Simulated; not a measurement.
```
CELL_PARAMETERS angstrom
     13.07616     0.00066     0.00243
     -6.53751    11.32009     0.00287
      0.00174    -2.51203    10.06700
ATOMIC_POSITIONS crystal
  Bi 0.13631 0.27322 0.20516
  Bi 0.13624 0.59827 0.20174
  Bi 0.12848 0.93109 0.20481
  Bi 0.46719 0.26753 0.20247
  Bi 0.46456 0.60381 0.20482
  Bi 0.46943 0.93103 0.20447
  Bi 0.80056 0.26729 0.20230
  Bi 0.80272 0.60524 0.20230
  Bi 0.79758 0.92933 0.20734
  Bi 0.19945 0.39873 0.79730
  Bi 0.20068 0.73395 0.79590
  Bi 0.19974 0.06697 0.80377
  Bi 0.53268 0.40064 0.79905
  Bi 0.53446 0.73380 0.79635
  Bi 0.53288 0.06499 0.80121
  Bi 0.86718 0.39891 0.79682
  Bi 0.86643 0.73503 0.80024
  Bi 0.86638 0.06591 0.79973
  Te 0.99896 0.00330 0.00778
  Te 0.99979 0.33313 0.99995
  Te 0.00206 0.66568 0.00080
  Te 0.33246 0.99800 0.00746
  Te 0.33514 0.33711 0.00348
  Te 0.33337 0.66685 0.99746
  Te 0.66866 0.99913 0.00409
  Te 0.66852 0.33652 0.00208
  Te 0.66378 0.66592 0.00227
  Te 0.06906 0.13567 0.62686
  Te 0.07179 0.47344 0.62377
  Te 0.06832 0.80885 0.62696
  Te 0.40210 0.13822 0.62979
  Te 0.40211 0.47329 0.62432
  Te 0.40483 0.80611 0.62345
  Te 0.73383 0.13577 0.62624
  Te 0.73695 0.47448 0.62723
  Te 0.73851 0.80778 0.62393
  Se 0.26247 0.52520 0.35523
  Te 0.26328 0.85908 0.37479
  Te 0.26323 0.19428 0.37529
  Te 0.59748 0.52970 0.37419
  Se 0.59415 0.85508 0.35635
  Te 0.59718 0.19359 0.37504
  Te 0.93177 0.52899 0.37379
  Se 0.92693 0.85535 0.35557
  Te 0.93031 0.19378 0.37603
```

The mixing enthalpy is taken against the end members in the tetradymite type, relaxed in the same cell and mesh.

Level of theory: PBE+D3(BJ) (plane waves to 420 eV, PAW). Spin–orbit coupling is left out; with elements this heavy it can move edges by tenths of an eV. Its k-point mesh 2×2×3, Fermi–Dirac width 0.01 eV.

Give the composition and order of this alloy cell, and its volume, bond lengths, mixing enthalpy and gap.

A 45-atom cell of Bi2(Te,Se)3 started in the tetradymite structure, site fractions Te 0.889, Se 0.111, short-range order -0.69 among the nearest mixed sites (0 is random over all Te and Se sites; these nearest pairs face each other across the van der Waals gap), space group P1 at the end. All Se sits in one outer layer, on one side of that gap, which makes the order so negative. Se prefers the central layer, as in Bi2Te2Se, so the mixing enthalpy is that of this arrangement and not of the most stable one.
| Item | Value |
|---|---|
| volume per atom | 33.12 Å³ |
| Bi–Te bonds (within 1.22 times the sum of covalent radii) | 3.160 Å on average, from 3.048 to 3.271 (99) |
| Bi–Se bonds (within 1.22 times the sum of covalent radii) | 2.900 Å on average, from 2.893 to 2.907 (9) |
| mixing enthalpy per site of the mixed sublattice | 12 meV |
| departure of the mean lattice parameter from Vegard's line | under 0.15 %, inside the noise of the relaxations |
| PBE gap over the mesh and listed points off it | 0.30 eV |
